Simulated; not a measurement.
## ScCo under a change: 5 layers

Consider ScCo in the CsCl type structure (space group Pm-3m, No. 221; a = 3.0716 Å; non-magnetic). Axes: x, y, z lie along the cube axes.

It is then changed as follows: a free-standing slab of 5 layers (10 atoms, 2 a layer) is cut normal to [110], with 15 Å of vacuum and the in-plane cell held at bulk.

The values are results of PBEsol, without spin-orbit coupling, not measurements. Settings: 15×11×1 k-points, 0.05 eV Fermi–Dirac smearing, for the changed cell.

The shortest interatomic distance decreases by 0.1585 Å (2.660 Å → 2.502 Å) and the band gap is still zero. The excess energy per area of both faces (slab less bulk energy over the cell's area: twice a surface energy) amounts to 4.0 J/m² (uncertain by up to 0.1 J/m²) and the thickness between the outermost nuclei is 8.79 Å. The change of the spacing d23 from its bulk value of 2.172 Å comes out as +0.9 %.

Final structure:

```xyz
10
Lattice="3.0716 0.0000 0.0000 0.0000 4.3439 0.0000 0.0000 0.0000 23.6877" Properties=species:S:1:pos:R:3 pbc="T T T"
Sc     1.5358     3.2579     7.4501
Co     0.0000     1.0860     7.7020
Sc     1.5358     5.4298     9.6766
Co     0.0000     3.2579     9.6269
Sc     1.5358     7.6017    11.8439
Co     0.0000     5.4298    11.8439
Sc     1.5358     9.7737    14.0111
Co     0.0000     7.6017    14.0608
Sc     1.5358    11.9456    16.2376
Co     0.0000     9.7737    15.9857
```

Slab and bulk use different k-meshes, which limits the precision of the excess energy. Whether these cells are dynamically stable was not tested. Seeded moments were not kept for the base. The final runs are not spin-polarised.
